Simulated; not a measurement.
GeO2 (P4_2/mnm): ε∞ = 4.318, static ε₀ = 13.25, effective LO energy 81.9 meV, electron mass 0.262 mₑ (band masses from r2SCAN, rigid bands run with cell and atoms relaxed with PBEsol; dielectric constants and zone-centre modes from LDA on its own relaxed cell).

### Question
Work out the Fröhlich coupling α = (1/ε∞ − 1/ε₀) √(m Ry/ħω_LO) and what it means for transport at 300 K.

### Answer
1/ε∞ − 1/ε₀ = 0.156 and √(m × 13.606 eV/ħω) = 6.60, so α = 1.03; in weak coupling the polaron mass is about m(1 + α/6). The LO energy lies well above kT at 300 K, so few of these phonons are there to be absorbed, and this scattering grows quickly on heating. α alone doesn't fix a mobility.

Model: isotropic Fröhlich coupling of one parabolic band to one effective longitudinal optical (LO) phonon, from the dielectric constants and phonon modes at the zone centre, chosen so that α equals the sum over the polar modes. Acoustic, nonpolar, intervalley and impurity scattering are left out, and they lower the mobility further; with several valleys or bands the averaged mass is a rough stand-in. Semilocal functionals tend to overestimate ε∞, which makes α low and the mobility high.
